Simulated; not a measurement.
Consider the formation energy of the neutral N_Si + V_Si in Si (diamond, Fd-3m). Reaction: 62 Si (diamond) + 1/2 N2 (gas) → cell A.

Cell A: a supercell of 64 sites of Si (diamond, Fd-3m) with one empty Si site amid 3 Si and the N; N on a Si site (3 Si at 1.86 Å); the closest two of these centres are 2.9 Å apart; an odd number of electrons; spin state with PBE: net moment 0.4 μB a cell (partly filled defect levels, not the spin doublet of an isolated centre; the threefold axis is kept, and a Jahn-Teller distortion may lie lower), k-point mesh 2×2×2.
```xyz
63
Lattice="10.9400 0.0000 0.0000 0.0000 10.9400 0.0000 0.0000 0.0000 10.9400" Properties=species:S:1:pos:R:3 pbc="T T T"
Si     1.3710     4.1430     1.3710
Si     0.0485     0.0651     2.7651
Si     1.4815     1.4922     4.1191
Si     0.0175     2.7304     0.0175
N      3.7786     4.4264     3.7786
Si     2.7651     0.0651     0.0485
Si     4.1191     1.4922     1.4815
Si     2.8773     3.0777     2.8773
Si     1.4815     4.0859     6.7128
Si     0.0477    -0.0198     8.2248
Si     1.4131     1.3827     9.5602
Si    -0.0001     2.7298     5.4752
Si     4.1042     4.1008     9.5649
Si     2.8162     0.0699     5.4793
Si     4.2870     1.4069     6.7980
Si     2.8162     2.7257     8.1351
Si     1.3571     9.6159     1.3571
Si    -0.0366     5.4908     2.7142
Si     1.3710     6.8340     4.0620
Si    -0.0006     8.2056    -0.0006
Si     4.1042     9.5801     4.1042
Si     2.7142     5.4908    -0.0366
Si     4.0620     6.8340     1.3710
Si     2.7142     8.2416     2.7142
Si     1.4131     9.5848     6.8223
Si     0.0485     5.4398     8.1399
Si     1.3571     6.8479     9.5291
Si     0.0175     8.1875     5.4746
Si     4.1027     9.5623     9.5827
Si     2.8773     5.3276     5.1273
Si     4.1191     6.7235     6.7128
Si     2.7651     8.1565     8.1399
Si     6.7128     4.0859     1.4815
Si     5.4793     0.0699     2.8162
Si     6.7980     1.4069     4.2870
Si     5.4752     2.7298    -0.0001
Si     9.5649     4.1008     4.1042
Si     8.2248    -0.0198     0.0477
Si     9.5602     1.3827     1.4131
Si     8.1351     2.7257     2.8162
Si     6.7980     3.9180     6.7980
Si     5.5146    -0.0166     8.2216
Si     6.8651     1.3399     9.6146
Si     9.5827     4.1023     9.5827
Si     8.2216    -0.0166     5.5146
Si     9.6146     1.3399     6.8651
Si     8.2216     2.6904     8.2216
Si     6.8223     9.5848     1.4131
Si     5.1273     5.3276     2.8773
Si     6.7128     6.7235     4.1191
Si     5.4746     8.1875     0.0175
Si     9.5827     9.5623     4.1027
Si     8.1399     5.4398     0.0485
Si     9.5291     6.8479     1.3571
Si     8.1399     8.1565     2.7651
Si     6.8651     9.5303     6.8651
Si     5.4793     5.3888     8.1351
Si     6.8223     6.7919     9.5602
Si     5.4752     8.2051     5.4752
Si     9.5797     9.5653     9.5797
Si     8.1351     5.3888     5.4793
Si     9.5602     6.7919     6.8223
Si     8.2248     8.1572     8.2248
```

Reference: Si (diamond, Fd-3m), 64 atoms in the cell, the relaxed perfect crystal repeated, atoms not moved again, k-point mesh 2×2×2 on the run's own vectors.

Reference: an isolated N2 molecule (singlet) in a box of 11 × 11 × 13 Å.

Plane-wave PAW calculations with the program, its default PAW set, cutoff 420 eV, 500 eV for r2SCAN. The structures are at rest with PBE, within the held lattices; other levels are single points on them. Some cells are metallic or hold partly filled levels, where a hybrid on a coarse mesh is less sure. Neutral cells; Fermi-Dirac smearing of at most 0.05 eV in the solids, energies taken to zero width. The lattices are those relaxed with PBE, so at other levels the solids can be strained, which adds to the spread. Larger cells are relaxed from a start prepared with the learned potential CHGNet till forces fall under 0.03 eV/Å, which some starts already meet. A dispersion term (D3(BJ), or D4 for r2SCAN) was computed beside these levels and is taken off wherever the name lacks it. The PAW files were made for PBE and serve at the other functionals too. Space groups of crystals are read within 0.01 Å. Static lattices, no vibrational contributions. No structure search was made; lower ones may exist. Spin states are those reached from the starting moments, not proven ground states. Values are for these cell sizes. Mesh and cell size may move defect energies by 0.1 eV or more.

**Question.** What value does r2SCAN give?

**Answer.** 3.63 eV, for 62 Si (diamond) + 1/2 N2 (gas) → cell A.

**Question.** How does the value move with the functional?

**Answer.** 
```
Functional  value (eV)  less r2SCAN
----------  ----------  -----------
HSE06             4.13         0.50
```

The levels shown span 0.50 eV, from r2SCAN (3.63) to HSE06 (4.13).
